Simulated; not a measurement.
The parent structure is PbTiO3 (space group P4mm, No. 99; a = 3.8604 Å, c = 4.2601 Å). Axes: x, y, z lie along a, b, c of the conventional cell.

Modification: compressive biaxial strain of 1.42 % in the plane normal to [001], as in epitaxy on a mismatched substrate; the out-of-plane cell vector and the atoms relax.

Levels (PAW): PBEsol (420 eV, without spin-orbit coupling); r2SCAN (500 eV, spin-orbit coupling left out); HSE06 (420 eV, spin-orbit coupling left out).

One geometry, relaxed with PBEsol, under each level:

```json
[
 {"level": "PBEsol", "band gap": "1.73 eV", "lowest conduction level above the VBM at special points": "Z 1.73 eV; Γ 1.74 eV; M 2.79 eV; X 2.81 eV", "pressure": "0.85 GPa"},
 {"level": "r2SCAN", "band gap": "___", "lowest conduction level above the VBM at special points": "___", "pressure": "___"},
 {"level": "HSE06", "band gap": "2.99 eV", "lowest conduction level above the VBM at special points": "Z 2.99 eV; Γ 2.99 eV; M 4.06 eV", "pressure": "–"}
]
```

Problem. Give the withheld r2SCAN results.

Solution. 
- r2SCAN, band gap: 2.09 eV
- r2SCAN, lowest conduction level above the VBM at special points: Z 2.09 eV; Γ 2.10 eV; M 3.19 eV; X 3.36 eV
- r2SCAN, pressure: 2.68 GPa

Single points use the geometry relaxed with PBEsol. Their cutoffs differ, which shifts pressures a little. HSE06 was sampled on its mesh, a few special points and the semilocal edge points, so its gap is an upper bound. Spin-orbit coupling, missing from the scalar runs, can matter with Pb. Stability against distortions was not tested. All final runs are without spin polarisation.
